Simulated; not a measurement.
The reference is TiO2 in the anatase structure (space group I4_1/amd, No. 141; a = 3.770 Å, c = 9.552 Å).

All numbers come from PBEsol (PAW; 420 eV plane waves; no spin-orbit coupling).

For the base:

The gap between the host's bands comes out as 2.11 eV.

Now apply this change: 1.36 holes added to each cell, a density of 2.0×10^22 cm⁻³, with a uniform compensating background at fixed cell and a 300 K Fermi–Dirac width.

Estimate the effect on the gap between the host's bands.

The gap between the host's bands grows by 0.34 eV (2.11 eV → 2.45 eV).

What does the calculation give for the largest internal atomic displacement after the change?

The largest internal atomic displacement is 0.044 Å.

Estimate the effect on the Fermi level from band edge.

The Fermi level relative to the doped band's edge (positive inside the band; to 0.05 eV) comes out as +0.45 eV.

Charged cell with a jellium background: band edges are those of the host's band count, energies are not comparable with the neutral cell, and many-body gap narrowing is missing. Stability against distortions was not tested. The base started in C2/c and relaxed to I4_1/amd at this level. All final runs are without spin polarisation.
